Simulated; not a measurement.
Start from CsSnBr3 in the cubic perovskite structure (space group Pm-3m, No. 221; a = 5.764 Å). Axes: x, y, z lie along the cube axes.

All numbers come from PBEsol, scalar-relativistic without spin-orbit coupling.

A first run, uniaxial strain ε_xx = +1.49 %, gives secant values C11 ≈ 48 GPa and C12 ≈ 6.9 GPa from its stress. A second run applies biaxial strain +0.88 %, plane normal [001], relaxed out of plane.

Q: What does linear elasticity predict for −ε⊥/ε∥ in the second run, and what does the run give?

A: Linear elasticity: 2 C12/C11 = 0.29. The run gives 0.26; any difference comes from nonlinear terms at these strains and numerical noise.

No phonon test of stability was made. Many cubic perovskites are stable only at high temperature; tilts and polar distortions were not tested.
